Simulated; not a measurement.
AlSb: response to strain

Take AlSb in the zinc blende structure (space group F-43m, No. 216; a = 6.177 Å) as the base. Axes: x, y, z lie along the cube axes.

Strains are applied to the cell and any free atomic positions relax; under biaxial strain the out-of-plane vector relaxes too.

Level of theory: plane-wave PAW DFT at the r2SCAN level (unnamed code 500 eV), spin-orbit coupling left out.

Candidates:
(a) biaxial strain −3.57 %, plane normal [111], relaxed out of plane
(b) isotropic strain −1.67 %
(c) uniaxial strain ε_xx = +0.85 %

Notes on the quantities. energy relative to the base: free energy F.

### Question
Order them by energy relative to the base, lowest first.

### Answer
(c) uniaxial strain ε_xx = +0.85 % (+0.6 meV/atom), (b) isotropic strain −1.67 % (+14 meV/atom), (a) biaxial strain −3.57 %, plane normal [111], relaxed out of plane (+31 meV/atom)

No phonon test of stability was made.
